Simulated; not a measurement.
Take NaF in the rock salt structure (space group Fm-3m, No. 225; a = 4.702 Å) as the base. Axes: x, y, z lie along the cube axes.

Level of theory: PBE, PAW, 420 eV (no spin-orbit coupling).

Base values:

* **Band gap**: 6.09 eV

It is then changed as follows: uniaxial stress, 5 GPa compression along z, with the cell and atoms free to relax against it.

Q: How does this affect the band gap, secant Young's modulus along z, mean lateral Poisson ratio and energy relative to the base?

A: The band gap rises by 0.13 eV (6.09 eV → 6.22 eV); the secant Young's modulus along z amounts to 110 GPa; the mean lateral Poisson ratio is 0.22; the energy goes up by 8.5 meV/atom.

Load acts through the strain it causes; cell and atoms are relaxed under it. Stability under load was not tested beyond the relaxation.
